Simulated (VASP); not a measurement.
PbS: energy against volume

PbS (rock salt, Fm-3m, 27.052 Å³/atom and stress up to 0.08 GPa in the relaxed cell, cube axes along x, y and z) under an equal strain ε along all three axes. PBE in VASP (plane waves, PAW), 480 eV, 10×10×10 Γ-centred mesh, Gaussian smearing 0.05 eV; ions are relaxed, or left where forces stay under 0.02 eV/Å, within the symmetry of each cell.

Here V stands for volume and E for E less E0.

```
volume (Å³/atom)  E less E0 (meV/atom)  pressure (GPa)
----------------  --------------------  --------------
24.689                               ?               ?
25.461                           18.72            3.77
25.852                           10.62            2.75
26.248                            4.88            1.80
26.648                            1.37            0.91
27.052                            0.00            0.08
27.459                            0.66           -0.69
27.871                            3.23           -1.41
28.287                            7.65           -2.08
28.707                           13.80           -2.71
```

Problem. Fit E against V with the third-order Birch-Murnaghan form, a cubic in V^(-2/3), and predict the withheld value at V = 24.689.

Solution. With u = V^(-2/3) - 0.1110, the rows have u = 0.0045446, 0.0033766, 0.0022233, 0.0010874, -0.0000313, -0.0011306, -0.0022160, -0.0032852, -0.0043384. Least squares gives E = 0.010 + 356.2·u + 820884·u² + 1425516·u³. Residuals (row less fit): 0.003, -0.007, 0.005, 0.000, 0.000, 0.005, -0.006, 0.001, 0.001; standard error 0.006 (degrees of freedom: 5). Its minimum lies at u = -0.0002171, so V0 = (0.1107829)^(-3/2) = 27.12. There d²E/du² = 1640000, so B0 = (4/9) × 27.12^(-7/3) × 1640000 × 0.160218 = 52.8 GPa (the last factor turns the table's units into GPa). At the withheld row, u = 0.0069409, so E = 0.010 + 356.2 × 0.0069409 + 820884 × 0.0069409² + 1425516 × 0.0069409³ = 42.506 meV/atom. The calculation gives 42.43 meV/atom, 0.076 meV/atom below the prediction (0.2 % of the range of E in the table). The row lies outside the fitted rows, so this is an extrapolation. The scatter of the fitted rows lies at the last printed digit.

Spin-orbit coupling is left out, which can shift these values for the heavy elements here. Other structures, which can take over under pressure, weren't tried. The same form fitted to the pressure column gives B0' = 4.3. Rows are the converged runs of the series near zero and its far end; series whose fitted rows scatter by over a few per cent of the range, as at a crossing or softening among them, aren't shown in this form.
